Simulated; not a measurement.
Starting structure for a constructed model of the (110) surface of bcc Nb, a layer of Mn in place of the second plane (bottom of the slab: a bare face, its two planes held).

```
CELL_PARAMETERS angstrom
      2.86732     0.00000     0.00000
     -0.95577     2.70334     0.00000
      0.00000     0.00000    27.50000
ATOMIC_POSITIONS crystal
  Nb 0.50000 0.50000 0.29262
  Nb 0.00000 0.00000 0.37776
  Nb 0.50000 0.50000 0.46289
  Nb 0.00000 0.00000 0.54802
  Mn 0.50000 0.50000 0.62770
  Nb 0.00000 0.00000 0.70738
```

All values below come from PBE (plane waves to 420 eV, PAW).

Slab: 6 atoms, 11.4 Å thick at the start; k 14x14x1, smearing 0.1 eV, dipole-corrected; 2 atoms held, the rest relaxed; held to the start's symmetry, so lower structures may exist; spin-polarised, no spin-orbit, no U. Held atoms (counted from 1): 1, 2.

Question: Which atoms move most when this structure relaxes, how far, and what energy is gained?

Answer: the energy falls by 0.32 eV. The run ends with a moment of 0.6 μB a cell. In PBE it lies 0.09 eV a 1x1 cell over the lowest computed structure of the same composition (a layer of Mn in place of the third plane). Moves over a fifth of the largest (Å, atoms counted from 1):

| atom | Δx | Δy | Δz |
|---|---|---|---|
| Nb6 | 0.00 | 0.00 | -0.61 |
| Mn5 | 0.00 | 0.00 | -0.23 |

Path of the relaxation:

| step | E − E_final (eV) | largest force component (eV/Å) |
|---|---|---|
| 1 | 0.316 | 0.858 |
| 2 | 0.121 | 0.675 |
| 3 | 0.035 | 0.160 |
| 4 | 0.001 | 0.089 |
| 5 | 0.000 | 0.006 |
| 6 | 0.000 | 0.006 |
